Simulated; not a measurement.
## Effect of biaxial strain −1.31 %, plane normal [001], relaxed out of plane on CdTe

Start from CdTe in the zinc blende structure (space group F-43m, No. 216; a = 6.5581 Å). Axes: x, y, z lie along the cube axes.

One thing is altered: compressive biaxial strain of 1.31 % in the plane normal to [001], as in epitaxy on a mismatched substrate; the out-of-plane cell vector and the atoms relax.

Level of theory: Kohn–Sham DFT with the r2SCAN functional, run with PAW and 500 eV plane waves, no spin-orbit coupling, earlier PAW set. Settings: 9×9×9 k-points, 0.05 eV Fermi–Dirac smearing.

The space group changes from F-43m (No. 216) to I-4m2 (No. 119) and the shortest interatomic distance falls by 0.008 Å (2.840 Å → 2.832 Å). The energy grows by 1.6 meV/atom and the pressure (mean of the normal stresses, compression positive) rises by 0.356 GPa (0.01 GPa → 0.36 GPa). The band gap is nearly the same (1.16 eV against 1.15 eV) and the gap character is still direct at Γ. The electron mass (principal values) goes from 0.089 mₑ (at Γ) to 0.090 mₑ (at Γ) and the valence-band top at Γ (three highest levels, from the VBM) changes from 0.00, 0.00, 0.00 eV to 0.00, 0.00, -0.11 eV. The valley order (the lowest conduction-band minima on the path, energy above the VBM, named in the base's zone) changes from Γ 1.16 eV; L along ⟨111⟩ 2.20 eV to Γ 1.15 eV; L along [111] 2.17 eV and the out-of-plane strain is +1.75 %. The ratio −ε⊥/ε∥ amounts to 1.34 and the mean in-plane stress (compression positive) is +0.5 GPa.

Final structure (turned so that z lies along the plane normal):

```xyz
2
Lattice="4.5765 0.0000 0.0000 0.0000 4.5765 0.0000 2.2883 -2.2883 3.3365" Properties=species:S:1:pos:R:3 pbc="T T T"
Te     2.2883     0.0000     1.6682
Cd     0.0000     0.0000     0.0000
```

With Te present, leaving out spin-orbit coupling can change the band edges. Masses are band curvatures over ±0.01 Å⁻¹ around the edge. One number stands for values within 4 % of each other. No phonon test of stability was made. k-point labels follow each cell's own Brillouin zone.
